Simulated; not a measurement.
Cost and result by functional for the adsorption energy of F on the 1x1 (110) surface of zinc-blende GaAs (cut with top plane As + Ga), one in a 2x1 cell, started at the site 'bridge As-Ga (span 5.0 Å)', in the program (plane waves, PAW). Single points on the PBE structure, on one kind of machine; costs are rough ratios of the slab run's core time (references not counted) to the cheapest single point. r2SCAN's cost holds its higher cutoff (500 against 420 eV). Differences are taken against r2SCAN for comparison alone: no measured value is at hand, so the table doesn't rank accuracy. The points keep PBE's geometry, so the relaxation of a polaron and the settling of charge on one site are left out.

Slab: 21 atoms, 8.6 Å thick at the start under the adsorbate (thin: gaps and levels are the slab's own); k 3x4x1, smearing 0.01 eV, dipole-corrected; 8 atoms held, the rest relaxed; no symmetry held; spin-polarised, ending with about 0.8 μB a cell, a value that depends on the mesh; orders that need a larger cell were not tried, no spin-orbit, no U, no dispersion correction. The slab shows no gap over 0.04 eV on its mesh. At the end it is bonded to Ga. In PBE it is, or lies within 0.03 eV of, the lowest of the starts that converged. These notes are the PBE run's. r2SCAN: The program's check for a lower electronic state was not made. Adsorption energies are against ½ F2(g). A negative adsorption energy means that the adsorbate is more stable on the surface than in its reference.

| functional | relative cost | adsorption energy (eV) | less r2SCAN (eV) |
|---|---|---|---|
| RPBE | 1 | -2.58 | 0.32 |
| r2SCAN | 2 | -2.89 | 0.00 |
| PBE (the relaxed run's value) | – | -2.67 | 0.23 |

The values span 0.32 eV, while the single points' costs differ by a factor of roughly 2. Differences are of unrounded values.

The program is a first-principles code.
